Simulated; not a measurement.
Worked example: self-consistent single point of YCu2Ge2 (I4mm, 5 atoms in the cell) in the unnamed code.

Level of theory: LDA (PW92), default PAW files made with PBE (plane waves; the unnamed code).

```yaml
crystal:
  lattice:
    - [-2.00931, 2.00931, 5.12180]
    - [2.00931, -2.00931, 5.12180]
    - [2.00931, 2.00931, -5.12180]
  atoms:
    - { symbol: Y, position: [0.00488, 0.00488, 0.00000] }
    - { symbol: Cu, position: [0.75000, 0.25000, 0.50000] }
    - { symbol: Cu, position: [0.25000, 0.75000, 0.50000] }
    - { symbol: Ge, position: [0.61934, 0.61934, 0.00000] }
    - { symbol: Ge, position: [0.38066, 0.38066, 0.00000] }
```

Reference input (self-consistent single point, DFT, LDA (PW92), plane waves, default PAW files made with PBE): basis.ecutwfc = 420 eV; kpoints.mp_grid.grid = 8 8 8; hamiltonian.xc = lda; hamiltonian.pseudopotentials = {kind: paw} (the program's default PAW files); scf.occupations.method = gaussian; scf.occupations.width = 0.1 eV. This run's input differs from it in these lines:

Unnamed-code input:
```diff
@@ -14,3 +14,3 @@
 kpoints:
-  mp_grid: { grid: [8, 8, 8] }
+  mp_grid: { grid: [5, 5, 5] }
 hamiltonian:
@@ -19,3 +19,3 @@
 scf:
-  occupations: { method: gaussian, width: 0.1 eV }
+  occupations: { method: tetrahedron }
 output:
```

Output (repeated stretches shortened):

```
SCF iter   1: F=—  HF=-25291.292538 eV  |F-HF|=—  |Δ(HF+E_count)|=         —  Δρ=1.09e-2  dr2=4.49e-2  ethr=1.77e-3  ⟨swp⟩=5.9  Hψ=2872  notcnv=0
all-band conjugate gradients solve this SCF's bands
preconditioner: auto → Kerker (q_TF=auto, 2.696 Å⁻¹)
SCF iter   2: F=—  HF=-25291.289622 eV  |F-HF|=—  |Δ(HF+E_count)|=   2.92e-3  Δρ=8.10e-3  dr2=5.22e-2  ethr=5.83e-5  ⟨swp⟩=2.0  Hψ=1833  notcnv=0  defer=39
SCF iter   3: F=—  HF=-25291.280475 eV  |F-HF|=—  |Δ(HF+E_count)|=   9.15e-3  Δρ=2.97e-3  dr2=6.15e-3  ethr=5.83e-5  ⟨swp⟩=2.0  Hψ=1203  notcnv=0  defer=39
   [... lines left out ...]
SCF iter   8: F=—  HF=-25291.279106 eV  |F-HF|=—  |Δ(HF+E_count)|=   1.23e-6  Δρ=2.94e-5  dr2=6.47e-7  ethr=1.06e-9  ⟨swp⟩=2.5  Hψ=1316  notcnv=0  defer=39
SCF iter   9: F=-25291.279109 eV  HF=-25291.279109 eV  |F-HF|=4.05e-9  |Δ(HF+E_count)|=   2.26e-6  Δρ=4.79e-6  dr2=1.32e-8  ethr=1.30e-10  ⟨swp⟩=5.0  Hψ=3287  notcnv=0
the band table was not solved further: it holds the bands as the self-consistency loop left them (on a frozen-density pass, as that pass's own solve left …
SCF 1 converged in 9 iterations: F = -25291.279109 eV  dr2 = 1.32e-8
Stability not checked (fill_not_monotonic)
Free energy (F): -25291.279109 eV
Internal energy: -25291.279456 eV  (E = F + TS)
E sigma→0 (E₀):  -25291.279109 eV
Entropy (-TS):   0.000348 eV (0.070 meV/atom)
Fermi energy:    13.577119 eV
--- Forces (eV/Å), atoms counted from 1 ---
  atom   1  Y     -0.00000000     0.00000000    -0.16683220
  atom   2  Cu     0.00000000     0.00000000     0.05663406
  atom   3  Cu    -0.00000000     0.00000000     0.05663406
  atom   4  Ge     0.00000000    -0.00000000     0.26071419
  atom   5  Ge    -0.00000000     0.00000000    -0.20713349
--- Stress (GPa, compression-positive) ---
       -5.390658       0.000000      -0.000000
        0.000000      -5.390658      -0.000000
        0.000000       0.000000      -4.833779
  P = ⅓ Tr σ = -5.2050 GPa (-52.050 kbar)
  The stress holds the Pulay correction. Without it, at fixed plane waves, as pw.x and ABINIT print it: P = -5.2528 GPa
```

The run converged in 9 iterations. Against the reference run the free energy goes down by 2.3 meV/atom, the pressure hardly changes (-5.12 to -5.21 GPa) and the largest force goes from 0.197 to 0.261 eV/Å. These shifts are numerical: the k-mesh is coarser and the occupation method differs, and the two effects aren't separated here. In a metal, forces and stress under tetrahedron occupations need not agree with the energy, so a smearing scheme is the better choice for them.

The starting cell comes from a database of computed structures (which also holds hypothetical and non-ambient phases and stackings), without a prior relaxation at this level. Its lattice was rescaled by up to half a per cent. One atom was moved a little off its site on purpose. Spin polarisation is off. With a pressure of about -5 GPa the cell is away from its equilibrium volume at this level. The unnamed code's pressure includes its estimate of the finite-basis (Pulay) stress.
